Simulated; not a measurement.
Data:

```xyz
1
Lattice="-1.5806 1.5806 1.5569 1.5806 -1.5806 1.5569 1.5806 1.5806 -1.5569" Properties=species:S:1:pos:R:3 pbc="T T T"
Mo     0.0000     0.0000     0.0000
```

No spin polarisation.

Calculations: plane-wave PAW DFT at the PBE level (unnamed code 420 eV), no SOC. k-mesh 29×29×29 (Γ-centred); smearing 0.1 eV (Fermi–Dirac).

Estimate the band gap.

Zero.

Predict the stress (xx, yy, zz, yz, xz, xy; compression positive).

(2.5, 2.5, 7.2, 0.0, 0.0, 0.0) GPa.

The cells carry an imposed strain or load. Stability against distortions was not tested. The final runs are not spin-polarised. The cell was made from Mo in the bcc (W type) structure (space group Im-3m, No. 229) by this change: uniaxial strain ε_zz = −1.50 %.
